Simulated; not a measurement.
The (111) surface of fcc Cu, top plane shifted to the other hollow (bottom of the slab: a bare face, its two planes held)

Level of theory: PBE (plane waves to 420 eV, PAW).

Slab: 6 atoms, 11.0 Å thick at the start with caps and adatoms (thin: gaps and levels are the slab's own); k 17x17x1, smearing 0.1 eV, dipole-corrected; 2 atoms held, the rest relaxed; held to the start's symmetry, so lower structures may exist; no spin, no spin-orbit, no U. In PBE it lies 0.01 eV a 1x1 cell over the lowest computed structure of the same composition (clean 1x1).

| Item | Value |
|---|---|
| work function of the top face | 4.80 eV |
| energy released by relaxation (mostly set by the start, whose top plane stood about 0.5 Å too far out) | 0.24 eV |
| cost | about 2.4 core-minutes (a rough figure) |
